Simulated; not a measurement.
Base system: ZnTe in the zinc blende structure (space group F-43m, No. 216; a = 6.066 Å). Axes: x, y, z lie along the cube axes.

Computed with plane-wave PAW DFT at the PBEsol level (unnamed code 420 eV), without spin-orbit coupling, earlier PAW set.

Base values:

- Band gap: 1.23 eV
- Shortest interatomic distance: 2.627 Å
- Electron mass: 0.083 mₑ (at Γ)

Modification: tensile biaxial strain of 2.56 % in the plane normal to [001], as in epitaxy on a mismatched substrate; the out-of-plane cell vector and the atoms relax.

**Question.** What does the calculation give for the band gap, hole mass, shortest interatomic distance and electron mass after the change?

**Answer.** The band gap falls by 0.23 eV to 1.00 eV; the hole mass (principal values) comes out as 0.076, 0.43, 0.43 mₑ (at Γ); the shortest interatomic distance grows by 0.020 Å (2.627 Å → 2.647 Å); the electron mass (principal values) changes from 0.083 mₑ (at Γ) to 0.075, 0.078, 0.078 mₑ (at Γ).

With Te present, leaving out spin-orbit coupling can change the band edges. Effective masses come from finite differences of ±0.01 Å⁻¹. One number stands for values within 4 % of each other. Stability against distortions was not tested.
